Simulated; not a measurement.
## MoSi2: energy against strain

MoSi2 (MoSi2 type, I4/mmm, 13.581 Å³/atom and stress up to 0.01 GPa in the relaxed cell, c along z) under a strain ε along a (axis x), the other axes held. PBE in a plane-wave DFT program (PAW, default set), 420 eV, 25×25×25 Γ-centred mesh, Fermi-Dirac smearing 0.10 eV; ions are relaxed, or left where forces stay under 0.02 eV/Å, within the symmetry of each cell.

Here s stands for strain and y for E less E0.

| strain (%) | E less E0 (meV/atom) |
|---|---|
| -3.00 | ? |
| -1.50 | 3.86 |
| -1.00 | 1.70 |
| -0.50 | 0.42 |
| 0.00 | 0.00 |
| 0.50 | 0.41 |
| 1.00 | 1.64 |
| 1.50 | 3.66 |

Problem. Fit y against s with a parabola, and predict the withheld value at s = -3.00.

Solution. Least squares gives y = -0.002 - 0.0521·s + 1.6719·s². Residuals (row less fit): 0.022, -0.022, -0.022, 0.002, 0.020, 0.022, -0.022; standard error 0.027 (degrees of freedom: 4). Twice the quadratic coefficient over the volume, 2 × 1.6719 meV × 10⁴ × 0.1602 / 13.581 Å³, is the elastic constant C11 = about 390 GPa. At the withheld row, y = -0.002 - 0.0521 × (-3.0) + 1.6719 × (-3.0)² = 15.201 meV/atom. The calculation gives 15.83 meV/atom, 0.629 meV/atom above the prediction (4.0 % of the range of y in the table). The row lies outside the fitted rows, so this is an extrapolation. From the scatter of the fitted rows alone, a prediction at this place has a standard error of 0.102 meV/atom, so the miss is 6.2 times that.

A polynomial of degree 3 through the 12 other runs of the series gives 15.84 there, so most of the miss is curvature that the fit leaves out. In a metal these values are sensitive to mesh and smearing; energies are taken to zero smearing, stresses follow the free energy. Rows are the converged runs of the series near zero and its far end; series whose fitted rows scatter by over a few per cent of the range, as at a crossing or softening among them, aren't shown in this form, nor equations of state whose B0' disagrees with the runs' pressures. Most that stay on the fit to the last digits aren't either.
